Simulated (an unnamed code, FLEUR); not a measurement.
A FLEUR input for a self-consistent single point of Hf₂HC (R-3m, 4 atoms in the cell) (DFT, PBEsol, all-electron FLAPW (FLEUR), scalar-relativistic valence):

Input of the input generator:

```
scf Hf2HC
&input film=f /
0.2983375236 0.1722452496 0.9387898040
-0.2983375236 0.1722452496 0.9387898040
0.0000000000 -0.3444904991 0.9387898040
10.6395997279
1.0 1.0 1.0

4
72 0.7554470000 0.7554470000 0.7554470000
72 0.2445530000 0.2445530000 0.2445530000
1 0.0000000000 0.0000000000 0.0000000000
6 0.5000000000 0.5000000000 0.5000000000

&comp jspins=1 /
&exco xctyp='PBEs' /
&kpt div1=11 div2=11 div3=11 /
&end /
```

```xml
<?xml version="1.0" encoding="UTF-8" standalone="no"?>
<fleurInput fleurInputVersion="0.39">
   <comment>
      scf Hf2HC                                                                                           
   </comment>
   <calculationSetup>
      <cutoffs Kmax="4.1" Gmax="16.4" GmaxXC="16.4" numbands="0"/>
      <scfLoop itmax="60" minDistance="0.00001" maxIterBroyd="99" imix="Anderson" alpha="0.05" precondParam="0.0" spinf="2.0"/>
      <coreElectrons ctail="T" frcor="F" kcrel="0" coretail_lmax="0"/>
      <xcFunctional name="PBEs" relativisticCorrections="F"/>
      <magnetism jspins="1"/>
      <soc l_soc="F" theta="0.0" phi="0.0" spav="F"/>
      <expertModes spex="0" secvar="F"/>
      <geometryOptimization l_f="T" forcealpha="1.0" forcemix="BFGS" epsdisp="0.00001" epsforce="0.00001"/>
      <ldaU l_linMix="F" mixParam="0.05" spinf="1.0"/>
   </calculationSetup>
   <cell>
      <bzIntegration valenceElectrons="57.0" mode="gauss" fermiSmearingEnergy="0.00999582">
         <kPointListSelection listName="default-1"/>
         <!-- k-points included here -->
         <xi:include xmlns:xi="http://www.w3.org/2001/XInclude" href="kpts.xml"> </xi:include>
      </bzIntegration>
      <!-- symmetry operations included here -->
      <xi:include xmlns:xi="http://www.w3.org/2001/XInclude" href="sym.xml"> </xi:include>
      <bulkLattice scale="1.0">
         <bravaisMatrix>
            <row-1>    3.1741918349169196     1.8326205107762277     9.9883477431936942</row-1>
            <row-2>   -3.1741918349169196     1.8326205107762277     9.9883477431936942</row-2>
            <row-3>    0.0000000000000000    -3.6652410204884953     9.9883477431936942</row-3>
         </bravaisMatrix>
      </bulkLattice>
   </cell>
   <atomSpecies>
      <species name="Hafnium (Hf)" element="Hf" atomicNumber="72">
         <mtSphere radius="2.54" gridPoints="895" logIncrement="0.015"/>
         <atomicCutoffs lmax="10" lnonsphr="8"/>
         <electronConfig flipSpins="F">
            <coreConfig>(1s1/2) (2s1/2) (2p1/2) (2p3/2) (3s1/2) (3p1/2) (3p3/2) (4s1/2) (3d3/2) (3d5/2) (4p1/2) (4p3/2) (4d3/2) (4d5/2)</coreConfig>
            <valenceConfig>(5s1/2) (5p1/2) (5p3/2) (6s1/2) (4f5/2) (4f7/2) (5d3/2) (5d5/2)</valenceConfig>
            <stateOccupation state="(5d3/2)" spinUp="0.4" spinDown="0.4"/>
            <stateOccupation state="(5d5/2)" spinUp="0.6" spinDown="0.6"/>
         </electronConfig>
         <energyParameters s="6" p="6" d="5" f="5"/>
         <lo type="SCLO" l="0" n="5" eDeriv="0"/>
         <lo type="SCLO" l="1" n="5" eDeriv="0"/>
         <lo type="SCLO" l="3" n="4" eDeriv="0"/>
      </species>
      <species name="Hydrogen (H)" element="H" atomicNumber="1">
         <mtSphere radius="1.60" gridPoints="565" logIncrement="0.015"/>
         <atomicCutoffs lmax="6" lnonsphr="4"/>
         <electronConfig flipSpins="F">
            <coreConfig></coreConfig>
            <valenceConfig>(1s1/2)</valenceConfig>
            <stateOccupation state="(1s1/2)" spinUp="0.5" spinDown="0.5"/>
         </electronConfig>
         <energyParameters s="1" p="2" d="3" f="4"/>
      </species>
      <species name="Carbon (C)" element="C" atomicNumber="6">
         <mtSphere radius="1.43" gridPoints="507" logIncrement="0.02"/>
         <atomicCutoffs lmax="6" lnonsphr="4"/>
         <electronConfig flipSpins="F">
            <coreConfig>(1s1/2)</coreConfig>
            <valenceConfig>(2s1/2) (2p1/2) (2p3/2)</valenceConfig>
            <stateOccupation state="(2p1/2)" spinUp="0.3333333333333" spinDown="0.3333333333333"/>
            <stateOccupation state="(2p3/2)" spinUp="0.6666666666667" spinDown="0.6666666666667"/>
         </electronConfig>
         <energyParameters s="2" p="2" d="3" f="4"/>
      </species>
   </atomSpecies>
   <atomGroups>
      <atomGroup species="Hafnium (Hf)">
         <relPos label="                   1">-.2445530000 -.2445530000 -.2445530000</relPos>
         <relPos label="                   2">.2445530000 .2445530000 .2445530000</relPos>
         <force calculate="T" relaxXYZ="TTT"/>
      </atomGroup>
      <atomGroup species="Hydrogen (H)">
         <relPos label="                   3">.0000000000 .0000000000 .0000000000</relPos>
         <force calculate="T" relaxXYZ="TTT"/>
      </atomGroup>
      <atomGroup species="Carbon (C)">
         <relPos label="                   4">1.000/2.000 1.000/2.000 1.000/2.000</relPos>
         <force calculate="T" relaxXYZ="TTT"/>
      </atomGroup>
   </atomGroups>
   <output dos="F" band="F" slice="F">
      <checks vchk="F" cdinf="F"/>
      <bandDOS minEnergy="-.5*Htr" maxEnergy="0.5*Htr" sigma="0.015" storeEVData="T"/>
      <vacuumDOS vacdos="F" integ="F" star="F" nstars="0" locx1="0.0" locy1="0.0" locx2="0.0" locy2="0.0" nstm="0" tworkf="0.0"/>
      <unfoldingBand unfoldBand="F" supercellX="1" supercellY="1" supercellZ="1"/>
      <plotting iplot="0" polar="F">
         <plot TwoD="T" vec1="  1.0  0.0  0.0" vec2="  0.0  1.0  0.0" vec3="  0.0  0.0  1.0" zero="  0.0  0.0  0.0" file="plot"/>
      </plotting>
      <chargeDensitySlicing numkpt="0" minEigenval="0.0" maxEigenval="0.0" nnne="0" pallst="F"/>
      <specialOutput eonly="F"/>
      <magneticCircularDichroism mcd="F" energyLo="-10.0" energyUp="0.0"/>
   </output>
  <!-- We include the file relax.xml here to enable relaxations (see documentation) -->
  <xi:include xmlns:xi="http://www.w3.org/2001/XInclude" href="relax.xml"> <xi:fallback/> </xi:include>
</fleurInput>
```

### Question
Translate this input to the unnamed code.

### Answer
One input that does it (others would too):

Unnamed-code input:
```yaml
crystal:
  lattice:
    - [1.679710, 0.969781, 5.285606]
    - [-1.679710, 0.969781, 5.285606]
    - [0.000000, -1.939562, 5.285606]
  atoms:
    - { symbol: Hf, position_ang: [0.000000, 0.000000, 11.978986] }
    - { symbol: Hf, position_ang: [-0.000000, -0.000000, 3.877832] }
    - { symbol: H, position_ang: [0.000000, 0.000000, 0.000000] }
    - { symbol: C, position_ang: [0.000000, 0.000000, 7.928409] }
basis:
  ecutwfc: 420.0
kpoints:
  mp_grid: { grid: [11, 11, 11] }
hamiltonian:
  xc: pbesol
  pseudopotentials: { paw: { folder: ./paw }, kind: paw }
scf:
  occupations: { method: gaussian, width: 0.272 }
output:
  forces: true
  eigenvalues: true
  stress: true
```

Basis settings and potentials, where a program has them, do not carry over. This input uses DFT, PBEsol, plane waves, PAW files made with PBE.

The starting cell comes from a database of computed structures (which also holds hypothetical and non-ambient phases and stackings), without a prior relaxation at this level. Its lattice was rescaled by a random factor within 2.5 % of one.
